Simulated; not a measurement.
## As: stacking variants

Consider As in the A7 type structure (space group R-3m, No. 166; a = 3.761 Å, c = 10.734 Å (hexagonal axes); layered).

Each stacking is fully relaxed; shifts [u, v] are in units of the layer's in-plane vectors (at 120° in hexagonal layers), while a₁, a₂ are such vectors taken at 60°.

Levels (PAW): r2SCAN+rVV10 (500 eV, scalar-relativistic without spin-orbit coupling); HSE06 (420 eV, spin-orbit coupling left out).

Band gaps by level, all at the geometries relaxed with r2SCAN+rVV10:

| case | r2SCAN+rVV10 | HSE06 |
|---|---|---|
| base | zero | – |
| one layer a cell, next layer shifted by (a₁+a₂)/3, start R-3m | 0.93 eV | 1.32 eV |
| two layers a cell, second turned by 180° and shifted by 2(a₁+a₂)/3, start P6_3/mmc | 0.99 eV | 1.37 eV |
| two layers a cell, second shifted by (a₁+a₂)/3, start P-3m1 | 0.33 eV | 0.65 eV |

Single points use the geometry relaxed with r2SCAN+rVV10. HSE06 was sampled on its mesh, a few special points and the semilocal edge points, so its gap is an upper bound. Stability against distortions was not tested.
